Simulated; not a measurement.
H on the 1x1 (0001) surface of hcp Ru, one in a 2x2 cell, started at the site 'hollow Ru-Ru-Ru over Ru at depth 2.1 Å'

Level of theory: PBE (plane waves to 420 eV, PAW).

Model: 17-atom slab, 6.3 Å thick at the start under the adsorbate (thin: gaps and levels are the slab's own), 6x6x1 mesh, Fermi-Dirac 0.1 eV, dipole correction, 8 atoms held, the rest relaxed; held to the start's symmetry, so lower structures may exist; no spin, no spin-orbit, no U, no dispersion correction. At the end it is bonded to 3 Ru. In PBE this state lies 0.03 eV over the lowest of the starts that converged ('hollow Ru-Ru-Ru').

```json
{
  "adsorption energy against ½ H2(g)": "-0.61 eV",
  "work_function_of_the_top_face": "5.03 eV",
  "change_of_the_work_function": "0.035 eV",
  "change_of_the_step_from_the_bottom_to_the_top_vacuum_level_against_the_clean_slab": "0.027 eV",
  "energy_released_by_relaxation": "0.067 eV",
  "height of the binding atom over the mean of the host atoms within 0.3 Å of the top one": "1.018 Å",
  "nearest_host_atoms_of_the_binding_atom": "Ru at 1.90 Å, Ru at 1.90 Å, Ru at 1.90 Å",
  "largest_move_of_a_host_atom": "0.04 Å",
  "cost": "about 3 core-minutes (a rough figure)"
}
```

A negative adsorption energy means that the adsorbate is more stable on the surface than in its reference.
